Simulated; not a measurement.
Cost and result by functional for the surface energy of the (11-22) surface of hexagonal (lonsdaleite) Ge in its 1x1 cell, outermost plane spacing 1.30 Å in the ideal cut (in the relaxation 4 Ge–Ge bonds formed), in the program (plane waves, PAW). Single points on the PBE structure, on one kind of machine; costs are rough ratios of the slab run's core time (references not counted) to the cheapest single point. r2SCAN's cost holds its higher cutoff (500 against 420 eV). Differences are taken against r2SCAN for comparison alone: no measured value is at hand, so the table doesn't rank accuracy.

Slab: 28 atoms, 11.7 Å thick at the start; k 4x4x1, smearing 0.025 eV, dipole-corrected; all atoms relaxed; held to the start's symmetry, so lower structures may exist; no spin (no spin-polarised run to compare, though such a face may carry moments), no spin-orbit, no U. The slab shows no gap over 0.04 eV on its mesh. These notes are the PBE run's.

```json
[
 {"functional": "LDA", "relative cost": "1", "surface energy (J/m²)": "1.12", "less r2SCAN (J/m²)": "-0.10"},
 {"functional": "PBEsol", "relative cost": "1", "surface energy (J/m²)": "1.04", "less r2SCAN (J/m²)": "-0.18"},
 {"functional": "RPBE", "relative cost": "1", "surface energy (J/m²)": "0.86", "less r2SCAN (J/m²)": "-0.36"},
 {"functional": "r2SCAN", "relative cost": "2", "surface energy (J/m²)": "1.22", "less r2SCAN (J/m²)": "0.00"},
 {"functional": "PBE (the relaxed run's value)", "relative cost": "–", "surface energy (J/m²)": "0.94", "less r2SCAN (J/m²)": "-0.28"}
]
```

The values span 0.36 J/m², while the single points' costs differ by a factor of roughly 2. Differences are of unrounded values.

The program is a first-principles code.
